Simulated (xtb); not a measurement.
xtb 6.7.1, GFN2-xTB: Sr(amdMe)(nacnac)(OH2)2, 44 atoms. The geometry is a generated start, not checked to be a minimum at this level.

```
Item                                                                                                           Result
------------------------  -------------------------------------------------------------------------------------------
method                                                                                                       GFN2-xTB
--acc                                                                                                     1 (default)
--etemp (K)                                                                                             300 (default)
detailed input (--input)  none: ANC optimiser, Lindh (1995) Hessian, microcycle=20, maxdispl=1.0, hlow=0.01 (default)
basis functions                                                                                                   104
valence electrons                                                                                                 104
```

The structure is relaxed from this start with --opt LEVEL for the levels crude, sloppy, loose, lax, normal, tight, vtight, extreme, once each. Up to the end of the extreme run atoms move by at most 1.6 Å along an axis.

Problem. Choose the cheapest level whose final energy lies within 5 meV of that of extreme.

Solution. tight: 152 cycles against 185, ending 0.64 meV above.

```tsv
level	cycles	energy above the extreme run (meV)	gradient norm (eV/Å)
crude	1	120	0.082
sloppy	1	120	0.082
loose	1	120	0.082
lax	1	120	0.082
normal	69	13	0.036
tight	152	0.64	0.0029
vtight	152	0.64	0.0029
extreme	185	—	0.0019
```
